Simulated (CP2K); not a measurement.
Several settings converged on Sb (Im-3m, 1 atom in the cell)

```
CELL_PARAMETERS angstrom
      3.22505     0.00000     0.00000
     -1.07502     3.04061     0.00000
     -1.07502    -1.52030     2.63324
ATOMIC_POSITIONS crystal
  Sb 0.00000 0.00000 0.00000
```

Base method: LDA (Pade form), GPW, DZVP-MOLOPT-SR-GTH basis, GTH-PADE potentials (GTH_POTENTIALS) (CP2K).

Base settings: CUTOFF = 400 Ry; REL_CUTOFF = 50 Ry; SMEAR/METHOD = GAUSSIAN; SIGMA = 0.1 eV; KPOINTS/SCHEME = MONKHORST-PACK 6 6 6; GAMMA_CENTERED = T; XC_FUNCTIONAL = PADE; Sb/BASIS_SET = DZVP-MOLOPT-SR-GTH-q5; Sb/POTENTIAL = GTH-PADE-q5; METHOD = GPW.

**The k-point mesh at a smearing width of 0.05 eV**

In this ladder: SIGMA = 0.05 eV. Moved along: GAMMA_CENTERED.

The second cell is the first with its lattice scaled by 0.98.

Only quantities that move along the ladder and can be compared are tabulated.

| KPOINTS/SCHEME | free energy less the last step's (meV/atom) | energy of the compressed cell less the first (meV/atom) | pressure (GPa) |
|---|---|---|---|
| MONKHORST-PACK 4 4 4 | 85.26 | 3.99 | -1.79 |
| MONKHORST-PACK 5 5 5 | 40.20 | 13.04 | -0.74 |
| MONKHORST-PACK 6 6 6 | 67.79 | 39.80 | 1.79 |
| MONKHORST-PACK 8 8 8 | 19.94 | 24.43 | 0.16 |
| MONKHORST-PACK 9 9 9 | -20.08 | 29.71 | 0.64 |
| MONKHORST-PACK 11 11 11 | -2.67 | 23.70 | 0.13 |
| MONKHORST-PACK 14 14 14 | -4.98 | 28.59 | 0.59 |
| MONKHORST-PACK 16 16 16 | 0.88 | 28.19 | 0.64 |
| MONKHORST-PACK 20 20 20 | 0.00 | 28.16 | 0.65 |

Coarsest KPOINTS/SCHEME that holds the free energy within 2 meV/atom of the last step, with all finer ones: MONKHORST-PACK 16 16 16; the step before is off by 5.0 meV/atom.

Coarsest KPOINTS/SCHEME that holds the energy of the compressed cell less the first within 0.5 meV/atom of the last step, with all finer ones: MONKHORST-PACK 14 14 14; the step before is off by 4.5 meV/atom.

Coarsest KPOINTS/SCHEME that holds the pressure within 1 GPa of the last step, with all finer ones: MONKHORST-PACK 8 8 8; the step before is off by 1.1 GPa.

The energy difference between the two cells stays within 1 meV/atom of the last step's from MONKHORST-PACK 14 14 14 on, the total only from MONKHORST-PACK 16 16 16 on: much of the error is common to both cells and cancels.

**The width of Gaussian smearing**

In this ladder: KPOINTS/SCHEME = MONKHORST-PACK 10 10 10.

Narrow widths need finer meshes than wide ones, so the last steps can hold mesh noise.

Only quantities that move along the ladder and can be compared are tabulated; pressure and forces are left out, as mesh noise rules them at narrow widths.

```csv
SIGMA,free energy less the last step's (meV/atom),energy extrapolated to zero width less the last step's (meV/atom)
1 eV,-167.10,-16.92
0.5 eV,-50.29,-8.84
0.3 eV,-21.14,-4.17
0.2 eV,-10.48,-2.25
0.1 eV,-2.63,-0.58
0.05 eV,0.00,0.00
```

Widest SIGMA that holds the free energy within 5 meV/atom: not settled: the last two steps still differ by 2.6 meV/atom, over half the tolerance, so the ladder does not show it.

Widest SIGMA that holds the energy extrapolated to zero width within 2 meV/atom of the last step, with all finer ones: 0.1 eV; the step before is off by 2.2 meV/atom.

The extrapolation to zero width removes most of the smearing's effect on the energy.

On the base run: the starting cell comes from a database of computed structures (which also holds hypothetical and non-ambient phases and stackings), without a prior relaxation at this level. Its lattice was rescaled by up to half a per cent. Values carry the incompleteness of an atom-centred basis.

Left out of this page: 2 runs of the series outside the window shown, repeating another row's setting, or not comparable.
